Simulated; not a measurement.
The reference is Fe3Ge (space group P6_3/mmc, No. 194; a = 5.056 Å, c = 4.141 Å; ferromagnetic). Axes: x lies along a and z along c of the hexagonal cell.

Computed with PBEsol (PAW; 420 eV plane waves; no spin-orbit coupling).

Strains are applied to the cell and any free atomic positions relax; under biaxial strain the out-of-plane vector relaxes too.

One change was made to it. Results:

| quantity | base | after |
|---|---|---|
| pressure (mean of the normal stresses, compression positive) | 0.0 GPa | 7.9 GPa |
| largest site moment | 2.08 μB | 1.99 μB |

Problem. Which change produced these results?
A. isotropic strain −1.25 %
B. tensor shear ε_xz = −0.89 %
C. biaxial strain −0.38 %, plane normal [001], relaxed out of plane

Solution. A, isotropic strain −1.25 %. For comparison, the pressure in the other runs: biaxial strain −0.38 %, plane normal [001], relaxed out of plane gives 1.1 GPa; tensor shear ε_xz = −0.89 % gives 0.0 GPa.

The magnetic state is the one reached from the starting moments; the real material's order can differ, and small cells can't hold many antiferromagnetic ones. Without a gap, meshes like the base's 11×11×11 leave anisotropic stresses uncertain by several tenths of a GPa, and small strain energies with them. Stability against distortions was not tested.
